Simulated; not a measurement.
The starting structures come from a database of crystals and need not be the phases stable at ambient conditions.

 Where the default PAW files enter, the runs use the earlier of the program's two default sets.

**Evanescent states of BiOF (P4/nmm, not sure to be the ambient phase, 6 atoms a cell, 14.6 Å³ an atom, -3 GPa at this level) along the normal of (110)**

Calculation: PBEsol (plane waves, PAW).

No gap correction and no spin-orbit coupling; mid-gap values are interpolated between computed energies.

Energies count from the valence-band top; κ is the least over a 6×6 mesh across the current.

| E (eV) | κ (1/Å) | where |
|---|---|---|
| 0.07 | 0.201 | off Γ |
| 0.23 | 0.233 | off Γ |
| 0.38 | 0.257 | off Γ |
| 0.53 | 0.274 | off Γ |
| 0.68 | 0.288 | off Γ |
| 0.82 | ___ | off Γ |
| 0.97 | ___ | off Γ |
| 1.12 | ___ | off Γ |
| 1.27 | ___ | off Γ |
| 1.43 | ___ | off Γ |
| 1.57 | ___ | off Γ |
| 1.73 | ___ | off Γ |
| 1.88 | ___ | off Γ |
| 2.02 | ___ | off Γ |
| 2.17 | ___ | off Γ |
| 2.33 | ___ | off Γ |
| 2.48 | 0.247 | off Γ |
| 2.62 | 0.219 | off Γ |
| 2.77 | 0.185 | off Γ |
| 2.92 | 0.140 | off Γ |
| 3.08 | 0.065 | off Γ |

### Question
What belongs in the gaps?

### Answer

- 0.82, κ (1/Å): 0.301
- 0.97, κ (1/Å): 0.311
- 1.12, κ (1/Å): 0.320
- 1.27, κ (1/Å): 0.324
- 1.43, κ (1/Å): 0.323
- 1.57, κ (1/Å): 0.319
- 1.73, κ (1/Å): 0.315
- 1.88, κ (1/Å): 0.308
- 2.02, κ (1/Å): 0.299
- 2.17, κ (1/Å): 0.287
- 2.33, κ (1/Å): 0.271
